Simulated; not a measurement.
Co (model structure, from the diamond type, Fd-3m, No. 227) was calculated with LDA (plane waves, PAW).

Run with plane-wave cutoff 520 eV, 20×20×20 k mesh, Fermi–Dirac smearing 0.05 eV, spin-polarised with parallel moments, scalar-relativistic PAW data made under PBE.

Cell (relaxed at this level):

```xyz
2
Lattice="0.0000 2.3944 2.3944 2.3944 0.0000 2.3944 2.3944 2.3944 0.0000" Properties=species:S:1:pos:R:3 pbc="T T T"
Co     3.5917     3.5917     3.5917
Co     2.3944     2.3944     2.3944
```
Starting moments (μB, in the order of the record's atoms Co Co): 3.0 3.0.

Q: What does this level give for the bulk modulus?

A: 
* **bulk modulus**: 168 GPa

The run finds no gap.

Note: the starting moments vanished in the relaxed cell and in the compressed one, but about 0.08 μB per atom was left in the expanded one, so the bulk modulus spans the onset of a weak magnetism; other orders were not tried; the bulk modulus is −V dP/dV from two relaxed cells at ±2 % in volume; the cell keeps the symmetry of its start, so it can be a saddle point.

Static lattice: no zero-point or thermal effects.

A model structure was made by putting elements into a prototype or built by hand; it is no filed structure, need not be a known phase, and can be a saddle point held by its symmetry.
